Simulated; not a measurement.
The complex Ag vacancy + Au on the Ag site in fcc Ag (the Ag site; Ag 2.93 Å away) and its isolated parts, neutral cells.

All values below come from PBE, PAW (plane waves to 420 eV). Details: 32-site cell; 6×6×6 shifted k-points; no spin–orbit coupling; energies good to tenths of an eV; the relaxation kept the symmetry of the starting site.

```csv
defect,charge,"E_f, elements as references (eV)"
Ag vacancy,0,0.82
Au on the Ag site,0,-0.18
Ag vacancy + Au on the Ag site,0,0.61
```

Binding energy, the parts less the complex: 0.82 + -0.18 − (0.61) = 0.03 eV, within the error of this cell, so no clear binding.
